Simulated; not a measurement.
System: Si3Ru2 (Pbcn, No. 60). Method: r²SCAN (plane waves, PAW).

Numerical settings: plane-wave cutoff 560 eV, 4×4×6 k mesh (along the axes of the cell as run), Fermi–Dirac smearing 0.01 eV, no spin polarisation, scalar-relativistic PAW data made under PBE.

Computed at the level's own relaxed cell.

What does this level give for the band gap?


- band gap: 0.66 eV

Spin–orbit coupling is not included.

The program is a quantum-chemistry and plane-wave code.
